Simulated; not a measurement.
IrCo3C (model structure, started from the Mn3GaN type, Pm-3m, No. 221, 5 atoms in the cell) was calculated with LDA (plane waves, PAW).

Run with plane-wave cutoff 520 eV, 14×14×14 k mesh, Fermi–Dirac smearing 0.05 eV, spin-polarised with parallel moments, scalar-relativistic PAW data made under PBE.

Cell (relaxed at this level):

```yaml
crystal:
  lattice:
    - [3.68455, 0.00000, 0.00000]
    - [0.00000, 3.68455, 0.00000]
    - [0.00000, 0.00000, 3.68455]
  atoms:
    - { symbol: Co, position: [0.50000, 0.50000, 0.00000], spin: 3.0 }
    - { symbol: Co, position: [0.00000, 0.50000, 0.50000], spin: 3.0 }
    - { symbol: Co, position: [0.50000, 0.00000, 0.50000], spin: 3.0 }
    - { symbol: Ir, position: [0.00000, 0.00000, 0.00000] }
    - { symbol: C, position: [0.50000, 0.50000, 0.50000] }
```

Problem. Estimate the bulk modulus that the calculation returns.

Solution. 
* **bulk modulus**: 258 GPa

The run finds no gap.

Note: the magnetic order was assumed, not searched for or taken from measurement; the bulk modulus is −V dP/dV from two relaxed cells at ±2 % in volume, of which the compressed one lost its moment and the expanded one kept 2.8 μB per cell, so the value spans a loss of magnetism and is not the modulus of one magnetic state; at the relaxed volume the moments ended far under their starting size (2.0 μB per cell in all), a low-moment state that need not be the lowest; the relaxation could raise the start's symmetry but not lower it, so the cell can be a saddle point.

Spins in the cell block are starting values.

Spin–orbit coupling is not included; it can open a gap where bands touch, and shift volumes and moduli.

Cost on a shared machine: very roughly 5 core-minutes.

A model structure was made by putting elements into a prototype or built by hand; it is no filed structure, need not be a known phase, and can be a saddle point held by its symmetry.

The program is an electronic-structure code.
